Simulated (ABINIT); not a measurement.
**ABINIT run on VH (Fm-3m, 2 atoms in the cell): self-consistent single point**

Level of theory: PBEsol, norm-conserving pseudopotentials (PseudoDojo nc-sr-04 PBEsol standard) (plane waves; ABINIT).

The input file:

```
# VH, PseudoDojo nc-sr-04 PBEsol standard
pp_dirpath "./"
pseudos "V.upf, H.upf"
acell 3*1.0 Angstrom
rprim
         0.0000000000    1.9637550000    1.9637550000
         1.9637550000    0.0000000000    1.9637550000
         1.9637550000    1.9637550000    0.0000000000
natom 2
ntypat 2
znucl 23 1
typat 1 2
xred
         0.0000000000    0.0000000000    0.0000000000
         0.5000000000    0.5000000000    0.5000000000
ecut 42
ixc -116133
occopt 7
tsmear 0.1 eV
nband 12
kptopt 1
ngkpt 14 14 14
nshiftk 1
shiftk 0 0 0
nstep 100
tolvrs 1.0e-12
prtwf 0
prtden 0
enunit 2
```

The program printed (abridged):

```
 Symmetries : space group Fm -3 m (#225); Bravais cF (face-center cubic)

 -outvars: echo values of preprocessed input variables --------
            acell      1.8897261329E+00  1.8897261329E+00  1.8897261329E+00 Bohr
             ecut      4.20000000E+01 Hartree
           enunit           2
              ixc     -116133
         kptrlatt       14    0    0      0   14    0      0    0   14
          kptrlen      7.34732425E+01
            natom           2
            nband          12
            ngfft          32      32      32
             nkpt         104
            nstep         100
             nsym          48
           ntypat           2
           occopt           7
            rprim      0.0000000000E+00  1.9637550000E+00  1.9637550000E+00
                       1.9637550000E+00  0.0000000000E+00  1.9637550000E+00
                       1.9637550000E+00  1.9637550000E+00  0.0000000000E+00
          spgroup         225
           tolvrs      1.00000000E-12
           tsmear      3.67493254E-03 Hartree
            typat      1  2
             xred      0.0000000000E+00  0.0000000000E+00  0.0000000000E+00
                       5.0000000000E-01  5.0000000000E-01  5.0000000000E-01
            znucl       23.00000    1.00000

== DATASET  1 ==================================================================

 Real(R)+Recip(G) space primitive vectors, cartesian coordinates (Bohr,Bohr^-1):
 R(1)=  0.0000000  3.7109591  3.7109591  G(1)= -0.1347361  0.1347361  0.1347361
 R(2)=  3.7109591  0.0000000  3.7109591  G(2)=  0.1347361 -0.1347361  0.1347361
 R(3)=  3.7109591  3.7109591  0.0000000  G(3)=  0.1347361  0.1347361 -0.1347361
 Unit cell volume ucvol=  1.0220885E+02 bohr^3
 Angles (23,13,12)=  6.00000000E+01  6.00000000E+01  6.00000000E+01 degrees

 getcut: wavevector=  0.0000  0.0000  0.0000  ngfft=  32  32  32
         ecut(hartree)=     42.000   => boxcut(ratio)=   2.09006

12 -116133 2 -1 1536                          pspcod,pspxc,lmax,lloc,mmax
     nproj     2     2     2

12 -116133 1 -1 1180                          pspcod,pspxc,lmax,lloc,mmax
     nproj     2     1     0

   1.99556336E+02                                ecore*ucvol(ha*bohr**3)

_setup2: Arith. and geom. avg. npw (full set) are    1328.959    1328.949

--- !BeginCycle
solver: {iscf: 7, nstep: 100, nline: 4, wfoptalg: 0, }
tolerances: {tolvrs: 1.00E-12, }
...

     iter   Etot(hartree)      deltaE(h)  residm     vres2
 ETOT  1  -74.247144635368    -7.425E+01 2.460E-01 1.475E+02
 ETOT  2  -74.268055787991    -2.091E-02 4.664E-02 1.937E+02
 ETOT  3  -74.314591796413    -4.654E-02 2.743E-03 4.310E-02
 ETOT  4  -74.314614231154    -2.243E-05 1.266E-03 2.824E-04
 ETOT  5  -74.314614302296    -7.114E-08 9.012E-04 2.062E-05
 ETOT  6  -74.314614306850    -4.554E-09 1.104E-03 1.816E-07
 ETOT  7  -74.314614306897    -4.718E-11 4.217E-04 5.197E-09
 ETOT  8  -74.314614306897    -7.105E-14 6.760E-04 1.851E-11
 ETOT  9  -74.314614306900    -2.530E-12 1.970E-04 4.097E-14

 At SCF step    9       vres2   =  4.10E-14 < tolvrs=  1.00E-12 =>converged.

 Cartesian components of stress tensor (hartree/bohr^3)
  sigma(1 1)=  1.48450285E-04  sigma(3 2)=  0.00000000E+00
  sigma(2 2)=  1.48450285E-04  sigma(3 1)=  0.00000000E+00
  sigma(3 3)=  1.48450285E-04  sigma(2 1)=  0.00000000E+00

 ----iterations are completed or convergence reached----

 reduced coordinates (array xred) for    2 atoms
       0.000000000000      0.000000000000      0.000000000000
       0.500000000000      0.500000000000      0.500000000000
 cartesian forces (eV/Angstrom) at end:
    1     -0.00000000000000    -0.00000000000000    -0.00000000000000
    2     -0.00000000000000    -0.00000000000000    -0.00000000000000
 frms,max,avg= 0.0000000E+00 0.0000000E+00   0.000E+00  0.000E+00  0.000E+00 e/A
 length scales=  1.889726132886  1.889726132886  1.889726132886 bohr
              =  1.000000000000  1.000000000000  1.000000000000 angstroms
 Fermi (or HOMO) energy (hartree) =   0.45445   Average Vxc (hartree)=  -0.48478
 Eigenvalues (hartree) for nkpt= 104  k points:
 kpt#   1, nband= 12, wtk=  0.00036, kpt=  0.0000  0.0000  0.0000 (reduced coord)
  -1.89425   -0.92375   -0.92375   -0.92375    0.06666    0.45158    0.45158    0.45158
   0.50618    0.50618    0.92273    1.06149
      occupation numbers for kpt#   1
   2.00000    2.00000    2.00000    2.00000    2.00000    1.73164    1.73164    1.73164
   0.00000    0.00000    0.00000    0.00000
 prteigrs : prtvol=0 or 1, do not print more k-points.

 Fermi (or HOMO) energy (eV) =  12.36629   Average Vxc (eV)= -13.19150
 Eigenvalues (   eV  ) for nkpt= 104  k points:
 kpt#   1, nband= 12, wtk=  0.00036, kpt=  0.0000  0.0000  0.0000 (reduced coord)
 -51.54526  -25.13664  -25.13664  -25.13664    1.81378   12.28802   12.28802   12.28802
  13.77386   13.77386   25.10879   28.88463
 prteigrs : prtvol=0 or 1, do not print more k-points.

--- !EnergyTerms
comment             : Components of total free energy in Hartree
kinetic             :  3.10258227484519E+01
hartree             :  1.47446373115943E+01
xc                  : -1.17262562735172E+01
Ewald energy        : -5.44171719950259E+01
psp_core            :  1.95243690294614E+00
local_psp           : -5.62838027275271E+01
non_local_psp       :  3.89948664906235E-01
internal            : -7.43143853681716E+01
'-kT*entropy'       : -2.28938728212825E-04
total_energy        : -7.43146143068999E+01
total_energy_eV     : -2.02220349631290E+03
band_energy         : -7.38920657831437E+00
...

-Cartesian components of stress tensor (GPa)         [Pressure= -4.3676E+00 GPa]
- sigma(1 1)=  4.36755745E+00  sigma(3 2)=  0.00000000E+00
- sigma(2 2)=  4.36755745E+00  sigma(3 1)=  0.00000000E+00
- sigma(3 3)=  4.36755745E+00  sigma(2 1)=  0.00000000E+00

 Calculation completed.
```

The run converged in 9 iterations.

The starting cell comes from a database of computed structures (which also holds hypothetical and non-ambient phases and stackings), without a prior relaxation at this level. Spin polarisation is off. With a pressure of about -4 GPa the cell is away from its equilibrium volume at this level.

Cost on one core of a shared machine: roughly 40 s.
